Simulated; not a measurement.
A structure of La 6H (hcchcc) (a stacking that need not occur in nature) off equilibrium:

```yaml
crystal:
  lattice:
    - [3.73556, 0.00000, 0.00000]
    - [-1.86778, 3.23509, 0.00000]
    - [0.00000, 0.00000, 18.30044]
  atoms:
    - { symbol: La, position: [0.00000, 0.00000, 0.00000] }
    - { symbol: La, position: [0.66667, 0.33333, 0.16667] }
    - { symbol: La, position: [0.33333, 0.66667, 0.33333] }
    - { symbol: La, position: [0.00000, 0.00000, 0.50000] }
    - { symbol: La, position: [0.33333, 0.66667, 0.66667] }
    - { symbol: La, position: [0.66667, 0.33333, 0.83333] }
```

Computed with PBE (plane waves to 420 eV, PAW). Scalar-relativistic, without spin–orbit coupling. Its k-point mesh 21×21×4, Fermi–Dirac width 0.05 eV.

Problem. What forces act on the atoms (eV/Å, in the order given), and what is the pressure?

Solution. 
```json
[
 {"atom": "La1", "Fx": "0.000", "Fy": "0.000", "Fz": "0.000"},
 {"atom": "La2", "Fx": "0.000", "Fy": "0.000", "Fz": "0.075"},
 {"atom": "La3", "Fx": "0.000", "Fy": "0.000", "Fz": "-0.075"},
 {"atom": "La4", "Fx": "0.000", "Fy": "0.000", "Fz": "0.000"},
 {"atom": "La5", "Fx": "0.000", "Fy": "0.000", "Fz": "0.075"},
 {"atom": "La6", "Fx": "0.000", "Fy": "0.000", "Fz": "-0.075"}
]
```

Pressure: 0.15 GPa.
